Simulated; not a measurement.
Checking a run of the unnamed code on Sc₃InB (Pm-3m, 5 atoms in the cell). The aim is a self-consistent single point with DFT, r2SCAN, plane waves, default PAW files made with PBE.

This input was run:

Unnamed-code input:
```yaml
crystal:
  lattice:
    - [4.651656, 0.000000, 0.000000]
    - [0.000000, 4.651656, 0.000000]
    - [0.000000, 0.000000, 4.651656]
  atoms:
    - { symbol: B, position: [0.500000, 0.500000, 0.500000] }
    - { symbol: In, position: [0.000000, 0.000000, 0.000000] }
    - { symbol: Sc, position: [0.000000, 0.500000, 0.500000] }
    - { symbol: Sc, position: [0.500000, 0.000000, 0.500000] }
    - { symbol: Sc, position: [0.500000, 0.500000, 0.000000] }
basis:
  ecutwfc: 75.0
kpoints:
  mp_grid: { grid: [4, 4, 4] }
hamiltonian:
  xc: r2scan
  pseudopotentials: { kind: paw }
scf:
  occupations: { method: cold, width: 0.272 }
output:
  forces: true
  eigenvalues: true
  stress: true
```

The program printed (abridged):

```
WARN basis.ecutwfc = 75 eV is below the records' recommended cutoff, and the density's cutoff is lower with it unless basis.ecutrho_ratio is high enough to …
   [... lines left out ...]
Basis set: ecut = 75 eV, 147 PW (Γ), exchange–correlation on 60×60×60 points (64 copies of the dense FFT grid, shifted against one another)
Bands: 30, of which v1, the nominal top of the filled ones, is band 25 counted from 1 (24 counted from 0)
Symmetry: 48 space group operations
Space group: Pm-3m (ITA 221), of the structure as read, at distance tolerance 4.7e-5 Å
k-points: 10 of 64
PAW frozen core: B, regenerated for the run's functional
PAW frozen core: In, regenerated for the run's functional
PAW frozen core: Sc, regenerated for the run's functional
Initial density: superposition of atomic densities (neutral atoms: chi_scale 0, normalization atom), corrected by the library's trained network
Initial wavefunctions: pseudopotential atomic-orbital guess
Eigensolver: davidson
Functional: x = r2scan, c = r2scan; τ floored in thin density (d = 2e-4 eV/Å³)
SCF iter   1: F=—  HF=-11722.747865 eV  |F-HF|=—  |Δ(HF+E_count)|=         —  Δρ=7.72e-1  dr2=6.39e2  dr2_τ=2.27e1  ethr=1.77e-3  ⟨swp⟩=5.5  Hψ=1305  notcnv=0
all-band conjugate gradients solve this SCF's bands
preconditioner: auto → Kerker (q_TF=auto, 2.420 Å⁻¹)
SCF iter   2: F=—  HF=-11507.600630 eV  |F-HF|=—  |Δ(HF+E_count)|=    2.15e2  S|Δr|=    0.00e0  Δρ=4.62e-1  dr2=1.83e2  dr2_τ=1.86e0  ethr=1.77e-3  ⟨swp⟩=3.1  Hψ=853  notcnv=0  defer=1
   [... lines left out ...]
SCF iter   9: F=—  HF=-11403.483805 eV  |F-HF|=—  |Δ(HF+E_count)|=   1.31e-5  S|Δr|=    0.00e0  Δρ=1.40e-5  dr2=2.87e-7  dr2_τ=5.18e-9  ethr=2.05e-7  ⟨swp⟩=2.1  Hψ=386  notcnv=0  defer=11
SCF iter  10: F=—  HF=-11403.483799 eV  |F-HF|=—  |Δ(HF+E_count)|=   6.35e-6  S|Δr|=    0.00e0  Δρ=3.82e-6  dr2=3.38e-8  dr2_τ=9.42e-10  ethr=2.04e-10  ⟨swp⟩=9.9  Hψ=1291  notcnv=0
SCF iter  11: F=-11403.483799 eV  HF=-11403.483799 eV  |F-HF|=8.13e-10  |Δ(HF+E_count)|=   4.41e-9  S|Δr|=    0.00e0  Δρ=7.41e-7  dr2=1.16e-9  dr2_τ=9.94e-12  ethr=6.91e-11  ⟨swp⟩=1.8  Hψ=740  notcnv=0
SCF 1 converged in 11 iterations: F = -11403.483799 eV  dr2 = 1.16e-9
Stability not checked (fill_not_monotonic)
Free energy (F): -11403.483799 eV
Internal energy: -11403.525086 eV  (E = F + TS)
E sigma→0 (E₀):  -11403.497561 eV
Entropy (-TS):   0.041287 eV (8.257 meV/atom)
Fermi energy:    12.965741 eV
--- Forces (eV/Å), atoms counted from 1 ---
  atom   1  B      0.00000000     0.00000000     0.00000000
   [... zero for the other atoms too ...]
--- Stress (GPa, compression-positive) ---
       -9.722730       0.000000       0.000000
       -0.000000      -9.722730       0.000000
        0.000000       0.000000      -9.722730
  P = ⅓ Tr σ = -9.7227 GPa (-97.227 kbar)
  The stress holds the Pulay correction. Without it, at fixed plane waves, as pw.x and ABINIT print it: P = -1174.2501 GPa
```

**Question.** Can these results be used? Check the input.

**Answer.** The run is not sound. The fault is a basis or grid far too coarse for these potentials. Far below the cutoff that the potentials were made for, the basis cannot represent the orbitals near the nuclei, and energies, forces and above all the stress go wrong. To fix it, restore the cutoff that the potentials need and check convergence. The run converged in 11 iterations without an error; against the sound input the free energy rises by 158 eV/atom and the pressure goes from 1.81 to -9.72 GPa. At a fixed set of plane waves, without the program's Pulay estimate, the pressure is -1174.25 GPa against 1.76 GPa.

An input that runs soundly differs in these lines (not the only fix; some lines may just follow from the change or write a value another way):
```diff
-basis:
-  ecutwfc: 75.0
```

With that input, the run converged in 8 iterations: free energy E − TS (on the zero of these files) -12192.5790 eV; Fermi level (on the code's own zero) 9.62 eV; pressure 1.81 GPa (DFT, r2SCAN, plane waves, default PAW files made with PBE).

On the sound input: the starting cell comes from a database of published, mostly measured structures (it also holds non-ambient and calculated ones), without a prior relaxation at this level. Its lattice was rescaled by a random factor within 2.5 % of one. The unnamed code's pressure includes its estimate of the finite-basis (Pulay) stress. Without a gap this mesh is coarse (it stands for a supercell whose shortest vector is 19 Å).
